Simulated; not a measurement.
We consider AlB2-type AlB2, described by LDA (plane waves, PAW).

Settings: plane-wave cutoff 520 eV, 24×24×18 k mesh (along the axes of the cell as run), Fermi–Dirac smearing 0.05 eV, scalar-relativistic PAW data made under PBE.

Properties against volume:

Shape and atoms are relaxed at each volume.

```tsv
V (Å³/atom)	P (GPa)	c (Å)	a (Å)
7.920	8.50	3.171	2.941
8.085	4.04	3.201	2.958
8.250	0.00	3.231	2.974
8.415	-3.66	3.261	2.990
8.580	-6.98	3.291	3.005
```
